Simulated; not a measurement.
The parent structure is Na in the bcc (W type) structure (space group Im-3m, No. 229; a = 4.197 Å). Axes: x, y, z lie along the cube axes.

(Cell as relaxed with PBE.)

Levels (PAW, earlier PAW set): PBE (420 eV, scalar-relativistic without spin-orbit coupling); r2SCAN (500 eV, scalar-relativistic without spin-orbit coupling).

Each level relaxes its own structure.

| base | PBE | r2SCAN |
|---|---|---|
| volume per atom | 36.96 Å³ | 37.64 Å³ |
| lattice parameter a | 4.197 Å | 4.222 Å |
| band gap | zero | zero |

One thing is altered: a free-standing slab of 2 layers (2 atoms, 1 a layer) is cut normal to [110], with 15 Å of vacuum and the in-plane cell held at bulk; forces were under the threshold from the start, so the atoms kept their bulk positions.

| quantity | PBE | r2SCAN |
|---|---|---|
| excess energy per area of both faces (slab less bulk energy over the cell's area: twice a surface energy) | 0.42 J/m² | (withheld) |
| band gap | zero | (withheld) |

Question: Given the PBE results, estimate those of r2SCAN.

Answer: 
- excess energy per area of both faces (slab less bulk energy over the cell's area: twice a surface energy), r2SCAN: 0.47 J/m²
- band gap, r2SCAN: zero

PBE's excess energy per area of both faces lies 0.05 J/m² below r2SCAN's; the two agree on the band gap. Neither level is exact; r2SCAN is the comparison here, not a measurement.

Slab and bulk use different k-meshes, which limits the precision of the excess energy. Whether these cells are dynamically stable was not tested.
